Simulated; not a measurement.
Consider the energy of the reaction as written. Reaction: cell B → cell A + 1/2 H2 (gas). Negative: the products are lower in energy.

Cell A: a slab of Al2O3 (corundum, R-3c) cut along (0001), 90 atoms, hexagonal cell of 9.56 Å (79.1 Å²), symmetry P1 within 0.02 Å, 8.3 Å thick under 17 Å of vacuum, in-plane vectors held at the crystal's; planes from bottom to top: Al4O12 | Al8 | O12 | Al8 | O12 | Al8 | H4O12 | H9N, its two faces unlike (dipole correction applied); added, foreign or displaced atoms, above the top plane and within the planes: four times Al bound to 3 O at 1.70 Å; three times H bound to 1 O at 0.98 Å; H bound to 1 O at 0.96 Å; seven times H bound to 1 O at 0.97 Å; NH2 bound through N to 1 O at 1.43 Å; spin state with PBE: run without spin, k-point mesh 3×3×1.
```yaml
crystal:
  lattice:
    - [9.55957, 0.00000, 0.00000]
    - [-4.77978, 8.27883, 0.00000]
    - [0.00000, 0.00000, 25.30122]
  atoms:
    - { symbol: Al, position: [0.16897, 0.33391, 0.57333] }
    - { symbol: Al, position: [0.16512, 0.33008, 0.34579] }
    - { symbol: Al, position: [0.99850, 0.99707, 0.38506] }
    - { symbol: Al, position: [0.16527, 0.33023, 0.47042] }
    - { symbol: Al, position: [0.99956, 0.99714, 0.48928] }
    - { symbol: Al, position: [0.33192, 0.16371, 0.39552] }
    - { symbol: Al, position: [0.33030, 0.16429, 0.56094] }
    - { symbol: O, position: [0.48619, 0.16425, 0.60783] }
    - { symbol: O, position: [0.32513, 0.31606, 0.60796] }
    - { symbol: O, position: [0.16813, 0.99708, 0.60329] }
    - { symbol: O, position: [0.17024, 0.15539, 0.34997] }
    - { symbol: O, position: [0.33979, 0.00992, 0.34978] }
    - { symbol: O, position: [0.48551, 0.32517, 0.34985] }
    - { symbol: O, position: [0.01154, 0.33249, 0.52267] }
    - { symbol: O, position: [0.15362, 0.99685, 0.43553] }
    - { symbol: O, position: [0.16412, 0.17692, 0.52279] }
    - { symbol: O, position: [0.99886, 0.15318, 0.43556] }
    - { symbol: O, position: [0.32067, 0.48652, 0.52191] }
    - { symbol: O, position: [0.34277, 0.34155, 0.43544] }
    - { symbol: Al, position: [0.16453, 0.82836, 0.56984] }
    - { symbol: Al, position: [0.16520, 0.83036, 0.34451] }
    - { symbol: Al, position: [0.99870, 0.49698, 0.38430] }
    - { symbol: Al, position: [0.16501, 0.83023, 0.46889] }
    - { symbol: Al, position: [0.99820, 0.49668, 0.48793] }
    - { symbol: Al, position: [0.33203, 0.66345, 0.39516] }
    - { symbol: Al, position: [0.33607, 0.66561, 0.55836] }
    - { symbol: O, position: [0.49545, 0.66892, 0.60643] }
    - { symbol: O, position: [0.32912, 0.82431, 0.60612] }
    - { symbol: O, position: [0.18983, 0.51174, 0.60930] }
    - { symbol: O, position: [0.17038, 0.65576, 0.34941] }
    - { symbol: O, position: [0.34004, 0.50989, 0.34966] }
    - { symbol: O, position: [0.48563, 0.82526, 0.34951] }
    - { symbol: O, position: [0.00735, 0.82541, 0.52171] }
    - { symbol: O, position: [0.15393, 0.49614, 0.43505] }
    - { symbol: O, position: [0.16568, 0.67490, 0.52205] }
    - { symbol: O, position: [0.99903, 0.65230, 0.43502] }
    - { symbol: O, position: [0.31749, 0.98411, 0.52154] }
    - { symbol: O, position: [0.34289, 0.84124, 0.43513] }
    - { symbol: Al, position: [0.65744, 0.32062, 0.57227] }
    - { symbol: Al, position: [0.66524, 0.33023, 0.34531] }
    - { symbol: Al, position: [0.49872, 0.99682, 0.38450] }
    - { symbol: Al, position: [0.66543, 0.33042, 0.47004] }
    - { symbol: Al, position: [0.49814, 0.99731, 0.48820] }
    - { symbol: Al, position: [0.83205, 0.16362, 0.39544] }
    - { symbol: Al, position: [0.83502, 0.16648, 0.55935] }
    - { symbol: O, position: [0.99484, 0.17995, 0.61025] }
    - { symbol: O, position: [0.81927, 0.31535, 0.60968] }
    - { symbol: O, position: [0.67816, 0.00612, 0.60704] }
    - { symbol: O, position: [0.67034, 0.15556, 0.34970] }
    - { symbol: O, position: [0.84022, 0.01007, 0.34983] }
    - { symbol: O, position: [0.98525, 0.32507, 0.34959] }
    - { symbol: O, position: [0.51074, 0.32980, 0.52238] }
    - { symbol: O, position: [0.65431, 0.99642, 0.43525] }
    - { symbol: O, position: [0.66624, 0.17485, 0.52200] }
    - { symbol: O, position: [0.49922, 0.15271, 0.43533] }
    - { symbol: O, position: [0.82011, 0.48442, 0.52285] }
    - { symbol: O, position: [0.84261, 0.34176, 0.43529] }
    - { symbol: Al, position: [0.66852, 0.83340, 0.57217] }
    - { symbol: Al, position: [0.66551, 0.83034, 0.34542] }
    - { symbol: Al, position: [0.49860, 0.49698, 0.38469] }
    - { symbol: Al, position: [0.66553, 0.83030, 0.46978] }
    - { symbol: Al, position: [0.49840, 0.49632, 0.48842] }
    - { symbol: Al, position: [0.83187, 0.66361, 0.39531] }
    - { symbol: Al, position: [0.82895, 0.66074, 0.55892] }
    - { symbol: O, position: [0.99628, 0.66530, 0.60935] }
    - { symbol: O, position: [0.82153, 0.81053, 0.60932] }
    - { symbol: O, position: [0.67305, 0.49594, 0.60804] }
    - { symbol: O, position: [0.67036, 0.65547, 0.34971] }
    - { symbol: O, position: [0.83993, 0.51008, 0.34954] }
    - { symbol: O, position: [0.98576, 0.82554, 0.34987] }
    - { symbol: O, position: [0.51275, 0.83207, 0.52217] }
    - { symbol: O, position: [0.65428, 0.49650, 0.43542] }
    - { symbol: O, position: [0.66464, 0.67531, 0.52240] }
    - { symbol: O, position: [0.49937, 0.65312, 0.43517] }
    - { symbol: O, position: [0.82186, 0.98543, 0.52319] }
    - { symbol: O, position: [0.84268, 0.84155, 0.43543] }
    - { symbol: H, position: [0.48490, 0.06119, 0.60944] }
    - { symbol: H, position: [0.42870, 0.41593, 0.61160] }
    - { symbol: H, position: [0.46477, 0.68508, 0.64121] }
    - { symbol: H, position: [0.29756, 0.78173, 0.64148] }
    - { symbol: H, position: [0.10241, 0.53519, 0.61295] }
    - { symbol: H, position: [0.97914, 0.23551, 0.63975] }
    - { symbol: H, position: [0.90307, 0.42868, 0.60990] }
    - { symbol: H, position: [0.72923, 0.02955, 0.64133] }
    - { symbol: H, position: [0.99961, 0.72477, 0.64132] }
    - { symbol: H, position: [0.76387, 0.74320, 0.63926] }
    - { symbol: H, position: [0.71690, 0.49641, 0.64255] }
    - { symbol: N, position: [0.15943, 0.99376, 0.65982] }
    - { symbol: H, position: [0.27333, 0.08175, 0.67130] }
    - { symbol: H, position: [0.08680, 0.04309, 0.66630] }
```

Cell B: a slab of Al2O3 (corundum, R-3c) cut along (0001), 91 atoms, hexagonal cell of 9.56 Å (79.1 Å²), symmetry P1 within 0.02 Å, 9.6 Å thick under 17 Å of vacuum, in-plane vectors held at the crystal's; planes from bottom to top: Al4O12 | Al8 | O12 | Al8 | O12 | Al8 | H12O12 | HN | H, its two faces unlike (dipole correction applied); added, foreign or displaced atoms, above the top plane and within the planes: four times Al bound to 3 O at 1.70 Å; three times H bound to 1 O at 0.98 Å; H bound to 1 O at 0.99 Å; six times H bound to 1 O at 0.97 Å; two times H bound to 1 O at 0.96 Å; NH2 with no covalent bond to the solid, its N taking a hydrogen bond from a surface OH; spin state with PBE: net moment 1.0 μB a cell, k-point mesh 3×3×1.
```
CELL_PARAMETERS angstrom
      9.55957     0.00000     0.00000
     -4.77978     8.27883     0.00000
      0.00000     0.00000    26.41063
ATOMIC_POSITIONS crystal
  Al 0.16560 0.33643 0.54921
  Al 0.16513 0.32515 0.33179
  Al 0.99827 0.99205 0.36959
  Al 0.16437 0.32485 0.45118
  Al 0.99772 0.99173 0.46895
  Al 0.33182 0.15877 0.37977
  Al 0.32887 0.16408 0.53545
  O  0.47594 0.16094 0.58355
  O  0.32764 0.32151 0.58051
  O  0.15989 0.99293 0.58356
  O  0.16999 0.15032 0.33609
  O  0.33975 0.00499 0.33625
  O  0.48525 0.32002 0.33589
  O  0.00921 0.32694 0.50204
  O  0.15363 0.99149 0.41827
  O  0.16387 0.17176 0.50078
  O  0.99838 0.14794 0.41810
  O  0.31988 0.48135 0.50045
  O  0.34213 0.33664 0.41772
  Al 0.16595 0.82606 0.54831
  Al 0.16514 0.82539 0.33154
  Al 0.99838 0.49179 0.36950
  Al 0.16519 0.82537 0.45083
  Al 0.99858 0.49184 0.46887
  Al 0.33194 0.65871 0.37980
  Al 0.33997 0.66351 0.53589
  O  0.49344 0.66726 0.58241
  O  0.33628 0.82878 0.58322
  O  0.18741 0.51225 0.58349
  O  0.17016 0.65079 0.33620
  O  0.33968 0.50518 0.33588
  O  0.48510 0.82047 0.33614
  O  0.01033 0.82342 0.50192
  O  0.15354 0.49160 0.41814
  O  0.16705 0.67264 0.50176
  O  0.99884 0.64775 0.41829
  O  0.31782 0.98064 0.50188
  O  0.34269 0.83679 0.41829
  Al 0.65481 0.31470 0.55005
  Al 0.66537 0.32555 0.33211
  Al 0.49865 0.99216 0.36967
  Al 0.66558 0.32498 0.45150
  Al 0.49880 0.99228 0.46909
  Al 0.83170 0.15858 0.37983
  Al 0.83166 0.15776 0.53988
  O  0.99911 0.17786 0.58461
  O  0.80990 0.30072 0.58539
  O  0.69136 0.99329 0.58479
  O  0.67008 0.15063 0.33613
  O  0.83982 0.00503 0.33609
  O  0.98547 0.32028 0.33605
  O  0.50972 0.32471 0.50053
  O  0.65464 0.99182 0.41814
  O  0.66324 0.16800 0.50233
  O  0.49887 0.14751 0.41826
  O  0.81899 0.47742 0.50109
  O  0.84226 0.33611 0.41801
  Al 0.67132 0.82175 0.55069
  Al 0.66488 0.82537 0.33230
  Al 0.49847 0.49200 0.36915
  Al 0.66525 0.82599 0.45183
  Al 0.49853 0.49209 0.46824
  Al 0.83162 0.65855 0.37979
  Al 0.82831 0.65130 0.53511
  O  0.99884 0.65455 0.58371
  O  0.82566 0.79578 0.58422
  O  0.67280 0.49329 0.58025
  O  0.67045 0.65079 0.33593
  O  0.84023 0.50536 0.33603
  O  0.98550 0.82033 0.33625
  O  0.51284 0.82697 0.50087
  O  0.65391 0.49080 0.41772
  O  0.66627 0.66999 0.50047
  O  0.49960 0.64842 0.41775
  O  0.82240 0.97963 0.50285
  O  0.84279 0.83692 0.41830
  H  0.45616 0.05022 0.58459
  H  0.30934 0.28792 0.61631
  H  0.21504 0.02423 0.61602
  H  0.48381 0.56062 0.58513
  H  0.31377 0.76786 0.61448
  H  0.09866 0.53483 0.58516
  H  0.02364 0.09068 0.58552
  H  0.89765 0.40905 0.59173
  H  0.59458 0.98239 0.59973
  H  0.97195 0.68727 0.61529
  H  0.93463 0.88730 0.58782
  H  0.69159 0.51386 0.61599
  N  0.19536 0.24402 0.67549
  H  0.23052 0.34686 0.69686
  H  0.07762 0.20811 0.66503
```

Reference: an isolated H2 molecule (singlet) in a box of 11 × 11 × 13 Å.

Plane-wave PAW calculations with the program, its default PAW set, cutoff 420 eV, 500 eV for r2SCAN. The structures are at rest with PBE+D3(BJ), within the held lattices; other levels are single points on them. HSE06 runs on coarser k-point meshes, mended by the PBE difference between the two meshes. Neutral cells; Fermi-Dirac smearing of at most 0.05 eV in the solids, energies taken to zero width. The lattices are those relaxed with PBE+D3(BJ), so at other levels the solids can be strained, which adds to the spread. Larger cells are relaxed from a start prepared with the learned potential CHGNet, on a coarser mesh till forces fall under 0.03 eV/Å, which some starts already meet. A dispersion term (D3(BJ), or D4 for r2SCAN) was computed beside these levels and is taken off wherever the name lacks it. The PAW files were made for PBE and serve at the other functionals too. Space groups of crystals are read within 0.01 Å. Nuclei at rest; no vibrational terms. The structures are the rest points that the relaxations reached, not proven lowest. No search over spin orders was made beyond those shown. No correction for cell size.

**Question.** Give the value at the level HSE06.

**Answer.** 0.58 eV, for cell B → cell A + 1/2 H2 (gas).

**Question.** How does the value move with the functional?

**Answer.** 
```tsv
Method	value (eV)	less HSE06
PBE	0.45	-0.13
PBE+D3(BJ)	0.50	-0.08
r2SCAN	0.66	0.08
r2SCAN+D4	0.67	0.09
```

The levels shown span 0.22 eV, from PBE (0.45) to r2SCAN+D4 (0.67).
